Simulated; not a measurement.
Start of a relaxation of a (8,0) antimony nanotube:

```yaml
crystal:
  lattice:
    - [23.50000, 0.00000, 0.00000]
    - [0.00000, 23.50000, 0.00000]
    - [0.00000, 0.00000, 7.13605]
  atoms:
    - { symbol: Sb, position: [0.68833, 0.50000, 0.66667] }
    - { symbol: Sb, position: [0.73847, 0.59878, 0.83333] }
    - { symbol: Sb, position: [0.75812, 0.50000, 0.33333] }
    - { symbol: Sb, position: [0.63317, 0.63317, 0.66667] }
    - { symbol: Sb, position: [0.59878, 0.73847, 0.83333] }
    - { symbol: Sb, position: [0.67399, 0.57207, 0.16667] }
    - { symbol: Sb, position: [0.68252, 0.68252, 0.33333] }
    - { symbol: Sb, position: [0.50000, 0.68833, 0.66667] }
    - { symbol: Sb, position: [0.40122, 0.73847, 0.83333] }
    - { symbol: Sb, position: [0.57207, 0.67399, 0.16667] }
    - { symbol: Sb, position: [0.50000, 0.75812, 0.33333] }
    - { symbol: Sb, position: [0.36683, 0.63317, 0.66667] }
    - { symbol: Sb, position: [0.26153, 0.59878, 0.83333] }
    - { symbol: Sb, position: [0.42793, 0.67399, 0.16667] }
    - { symbol: Sb, position: [0.31748, 0.68252, 0.33333] }
    - { symbol: Sb, position: [0.31167, 0.50000, 0.66667] }
    - { symbol: Sb, position: [0.26153, 0.40122, 0.83333] }
    - { symbol: Sb, position: [0.32601, 0.57207, 0.16667] }
    - { symbol: Sb, position: [0.24188, 0.50000, 0.33333] }
    - { symbol: Sb, position: [0.36683, 0.36683, 0.66667] }
    - { symbol: Sb, position: [0.40122, 0.26153, 0.83333] }
    - { symbol: Sb, position: [0.32601, 0.42793, 0.16667] }
    - { symbol: Sb, position: [0.31748, 0.31748, 0.33333] }
    - { symbol: Sb, position: [0.50000, 0.31167, 0.66667] }
    - { symbol: Sb, position: [0.59878, 0.26153, 0.83333] }
    - { symbol: Sb, position: [0.42793, 0.32601, 0.16667] }
    - { symbol: Sb, position: [0.50000, 0.24188, 0.33333] }
    - { symbol: Sb, position: [0.63317, 0.36683, 0.66667] }
    - { symbol: Sb, position: [0.73847, 0.40122, 0.83333] }
    - { symbol: Sb, position: [0.57207, 0.32601, 0.16667] }
    - { symbol: Sb, position: [0.68252, 0.31748, 0.33333] }
    - { symbol: Sb, position: [0.67399, 0.42793, 0.16667] }
```

Calculation: PBE (plane waves to 420 eV, PAW). Mesh 1×1×6. No spin polarisation. Isolated but for its images some 11 Å away. A hypothetical model, rolled from the flat sheet. Values not marked SOC lack spin–orbit coupling. Fermi–Dirac width 0.02 eV. Atoms and the period are free.

Problem. What does it relax into, and how much energy is released?

Solution. The free energy falls by 0.441 eV a period.

```yaml
crystal:
  lattice:
    - [23.50000, 0.00000, 0.00000]
    - [0.00000, 23.50000, 0.00000]
    - [0.00000, 0.00000, 7.11732]
  atoms:
    - { symbol: Sb, position: [0.69601, 0.50000, 0.66638] }
    - { symbol: Sb, position: [0.74560, 0.60173, 0.83362] }
    - { symbol: Sb, position: [0.76583, 0.50000, 0.33362] }
    - { symbol: Sb, position: [0.63860, 0.63860, 0.66638] }
    - { symbol: Sb, position: [0.60173, 0.74560, 0.83362] }
    - { symbol: Sb, position: [0.68109, 0.57501, 0.16638] }
    - { symbol: Sb, position: [0.68797, 0.68797, 0.33362] }
    - { symbol: Sb, position: [0.50000, 0.69601, 0.66638] }
    - { symbol: Sb, position: [0.39827, 0.74560, 0.83362] }
    - { symbol: Sb, position: [0.57501, 0.68109, 0.16638] }
    - { symbol: Sb, position: [0.50000, 0.76583, 0.33362] }
    - { symbol: Sb, position: [0.36140, 0.63860, 0.66638] }
    - { symbol: Sb, position: [0.25440, 0.60173, 0.83362] }
    - { symbol: Sb, position: [0.42499, 0.68109, 0.16638] }
    - { symbol: Sb, position: [0.31203, 0.68797, 0.33362] }
    - { symbol: Sb, position: [0.30399, 0.50000, 0.66638] }
    - { symbol: Sb, position: [0.25440, 0.39827, 0.83362] }
    - { symbol: Sb, position: [0.31891, 0.57501, 0.16638] }
    - { symbol: Sb, position: [0.23417, 0.50000, 0.33362] }
    - { symbol: Sb, position: [0.36140, 0.36140, 0.66638] }
    - { symbol: Sb, position: [0.39827, 0.25440, 0.83362] }
    - { symbol: Sb, position: [0.31891, 0.42499, 0.16638] }
    - { symbol: Sb, position: [0.31203, 0.31203, 0.33362] }
    - { symbol: Sb, position: [0.50000, 0.30399, 0.66638] }
    - { symbol: Sb, position: [0.60173, 0.25440, 0.83362] }
    - { symbol: Sb, position: [0.42499, 0.31891, 0.16638] }
    - { symbol: Sb, position: [0.50000, 0.23417, 0.33362] }
    - { symbol: Sb, position: [0.63860, 0.36140, 0.66638] }
    - { symbol: Sb, position: [0.74560, 0.39827, 0.83362] }
    - { symbol: Sb, position: [0.57501, 0.31891, 0.16638] }
    - { symbol: Sb, position: [0.68797, 0.31203, 0.33362] }
    - { symbol: Sb, position: [0.68109, 0.42499, 0.16638] }
```
